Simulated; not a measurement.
A structure of hexagonal WC (1 1 0) on alpha quartz (1 0 0) (film strained to the substrate, started from cuts of the bulks and a machine-learned relaxation; slabs Si8O18 and W14C14, which can lie off the formulas) off equilibrium:

```yaml
crystal:
  lattice:
    - [5.50951, 0.00000, 0.00635]
    - [0.00000, 5.02113, 0.15055]
    - [-0.88882, 1.15605, 23.91366]
  atoms:
    - { symbol: Si, position: [0.35433, 0.00568, 0.18902] }
    - { symbol: Si, position: [0.99798, 0.76481, 0.10020] }
    - { symbol: Si, position: [0.66915, 0.28923, 0.09659] }
    - { symbol: O, position: [0.13105, 0.69039, 0.04212] }
    - { symbol: O, position: [0.85603, 0.49942, 0.12344] }
    - { symbol: O, position: [0.47842, 0.22305, 0.14593] }
    - { symbol: O, position: [0.18317, 0.82343, 0.15139] }
    - { symbol: O, position: [0.81417, 0.01617, 0.08542] }
    - { symbol: O, position: [0.54790, 0.42893, 0.03872] }
    - { symbol: Si, position: [0.37565, 0.39741, 0.37398] }
    - { symbol: Si, position: [0.01729, 0.17586, 0.28298] }
    - { symbol: Si, position: [0.69176, 0.67435, 0.27958] }
    - { symbol: O, position: [0.20520, 0.16883, 0.23266] }
    - { symbol: O, position: [0.90495, 0.87950, 0.29691] }
    - { symbol: O, position: [0.51654, 0.61134, 0.33238] }
    - { symbol: O, position: [0.15262, 0.26634, 0.33979] }
    - { symbol: O, position: [0.80533, 0.39213, 0.26377] }
    - { symbol: O, position: [0.54514, 0.80659, 0.22456] }
    - { symbol: Si, position: [0.04512, 0.58615, 0.46294] }
    - { symbol: Si, position: [0.72865, 0.05549, 0.45387] }
    - { symbol: O, position: [0.28348, 0.55052, 0.42670] }
    - { symbol: O, position: [0.89418, 0.30841, 0.47130] }
    - { symbol: O, position: [0.60949, 0.90165, 0.51064] }
    - { symbol: O, position: [0.11531, 0.69936, 0.52498] }
    - { symbol: O, position: [0.88866, 0.82355, 0.42836] }
    - { symbol: O, position: [0.54466, 0.15455, 0.40207] }
    - { symbol: W, position: [0.86372, 0.85391, 0.58486] }
    - { symbol: W, position: [0.37202, 0.85497, 0.58340] }
    - { symbol: C, position: [0.12143, 0.15308, 0.59716] }
    - { symbol: C, position: [0.62025, 0.16160, 0.59878] }
    - { symbol: W, position: [0.87958, 0.32288, 0.65213] }
    - { symbol: W, position: [0.37871, 0.32369, 0.65244] }
    - { symbol: C, position: [0.13018, 0.66494, 0.64677] }
    - { symbol: C, position: [0.62796, 0.66713, 0.64712] }
    - { symbol: W, position: [0.88883, 0.80103, 0.71281] }
    - { symbol: W, position: [0.38841, 0.80106, 0.71289] }
    - { symbol: C, position: [0.13888, 0.13093, 0.71616] }
    - { symbol: C, position: [0.63923, 0.13331, 0.71639] }
    - { symbol: W, position: [0.89833, 0.27818, 0.77741] }
    - { symbol: W, position: [0.39829, 0.27794, 0.77724] }
    - { symbol: C, position: [0.14824, 0.61493, 0.77745] }
    - { symbol: C, position: [0.64801, 0.61486, 0.77724] }
    - { symbol: W, position: [0.90760, 0.75064, 0.84153] }
    - { symbol: W, position: [0.40787, 0.75070, 0.84184] }
    - { symbol: C, position: [0.15743, 0.08642, 0.83828] }
    - { symbol: C, position: [0.65799, 0.08408, 0.83852] }
    - { symbol: W, position: [0.91679, 0.22493, 0.90316] }
    - { symbol: W, position: [0.41757, 0.22594, 0.90212] }
    - { symbol: C, position: [0.17295, 0.56389, 0.90704] }
    - { symbol: C, position: [0.66259, 0.56149, 0.90812] }
    - { symbol: W, position: [0.93086, 0.71732, 0.96652] }
    - { symbol: W, position: [0.42413, 0.69347, 0.97517] }
    - { symbol: C, position: [0.18477, 0.02372, 0.95655] }
    - { symbol: C, position: [0.66901, 0.01305, 0.95781] }
```

Method: PBE (plane waves to 420 eV, PAW). No spin–orbit coupling; the runs are not spin-polarised. Its k-point mesh 5×5×1, Fermi–Dirac width 0.05 eV.

### Question
What forces act on the atoms (eV/Å, in the order given), and what is the pressure?

### Answer
```tsv
atom	Fx	Fy	Fz
Si1	-0.050	0.007	-0.021
Si2	0.184	-0.097	0.081
Si3	0.073	0.180	0.089
O4	-0.545	-0.109	0.014
O5	-0.030	-0.029	-0.051
O6	0.056	0.053	-0.164
O7	0.008	-0.073	-0.037
O8	0.017	-0.067	-0.050
O9	0.125	0.517	-0.603
Si10	-0.011	0.029	-0.091
Si11	0.035	-0.057	-0.029
Si12	-0.027	-0.052	-0.083
O13	-0.021	0.017	0.007
O14	-0.013	0.010	0.032
O15	-0.009	-0.022	0.061
O16	-0.004	0.020	0.102
O17	-0.002	-0.030	0.005
O18	0.007	0.005	-0.014
Si19	0.065	0.307	0.227
Si20	-0.231	-0.213	-0.068
O21	-0.040	-0.011	0.185
O22	-0.010	-0.007	0.014
O23	0.241	-0.097	0.091
O24	-0.137	0.171	0.453
O25	-0.046	0.023	0.091
O26	0.053	-0.065	0.099
W27	0.382	0.622	0.990
W28	-0.094	0.729	0.941
C29	-0.017	-0.884	-0.612
C30	-0.033	-0.082	0.267
W31	-0.090	-0.188	-0.466
W32	0.136	-0.331	-0.528
C33	-0.146	-0.237	0.738
C34	-0.019	-0.051	0.573
W35	-0.094	-0.104	0.492
W36	0.093	-0.045	0.489
C37	0.010	0.264	-0.597
C38	-0.004	0.127	-0.512
W39	-0.014	0.042	-0.083
W40	0.003	0.017	0.110
C41	-0.027	-0.137	-0.112
C42	0.069	-0.048	0.051
W43	0.000	0.075	-0.468
W44	-0.100	0.049	-0.779
C45	0.025	0.034	0.578
C46	-0.103	0.160	0.593
W47	0.155	-0.318	0.609
W48	-0.171	-0.306	0.250
C49	-0.247	0.049	-0.289
C50	0.347	0.149	-0.364
W51	-0.468	1.075	-1.316
W52	0.735	0.286	-0.889
C53	-0.326	-0.328	-0.418
C54	0.314	-1.030	0.411
```

Pressure: 0.55 GPa.
